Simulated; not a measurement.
ZnS under load (space group I-4m2), PBE with spin-orbit coupling, rigid bands run with an electronic-structure code. Condition of this run: uniaxial stress along [001] of 5 GPa (compression positive) (the target of the relaxation). Band gap 2.01 eV, N_c = 2.01e18 cm⁻³ and N_v = 9.92e18 cm⁻³ at 300 K, conductivity masses along z (a = (0.00, 2.81, 2.36) Å; b = (2.81, 0.00, 2.36) Å; c = (2.81, 2.81, 0.00) Å) of 0.187 mₑ (electrons) and 0.310 mₑ (holes). Take k_BT = 0.02585 eV.

### Question
Find the intrinsic carrier density and the intrinsic Fermi level.

### Answer
n_i = √(N_c N_v) exp(−E_g/2k_BT) = 4.47e18 × exp(−38.88) = 5.8e1 cm⁻³. The level lies (k_BT/2) ln(N_v/N_c) = 21 meV from mid-gap (positive towards the conduction band). Each 0.1 eV added to the gap lowers n_i by a factor of 6.9.

### Question
What thermal injection velocity √(2k_BT/πm) limits a ballistic channel along the direction named?

### Answer
1.24e7 cm/s for electrons and 9.66e6 cm/s for holes, a ratio of √(m_h/m_e) = 1.29, for dilute carriers.

Rigid bands with the computed gap; masses take one relaxation time for all states. Geometry: cell and atoms relaxed with PBEsol.
